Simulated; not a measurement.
Spinel HgCr₂O₄ was calculated with LDA (plane waves, PAW).

Run with plane-wave cutoff 520 eV, 8×8×8 k mesh, Fermi–Dirac smearing 0.01 eV, spin-polarised with parallel moments, scalar-relativistic PAW data made under PBE.

Energies at three volumes about the minimum:

| V (Å³/atom) | E − E_lowest (meV/atom) |
|---|---|
| 10.942 | 2.83 |
| 11.165 | 0.00 |
| 11.388 | 2.63 |

Fit a parabola by hand: where is the minimum, and what is the bulk modulus?

Slopes: (0.00 − 2.83)/(11.165 − 10.942) = -12.691 and (2.63 − 0.00)/(11.388 − 11.165) = 11.794 meV/Å³. Curvature E″ = 2 × (11.794 − (-12.691))/(11.388 − 10.942) = 109.798 meV/Å⁶. From the middle of the first interval, the slope vanishes at V0 = 11.0535 − (-12.691)/109.798 = 11.169 Å³/atom. B = V0 E″ = 11.169 × 109.798 meV/Å³ × 0.1602 GPa per meV/Å³ = 196 GPa. The full Birch–Murnaghan fit to all volumes gives V0 = 11.165 Å³/atom and B0 = 196 GPa.

Note: the magnetic order was assumed, not searched for or taken from measurement; functionals without U or exact exchange can leave correlated insulators metallic, so the missing gap need not be real.

The program is a first-principles code.
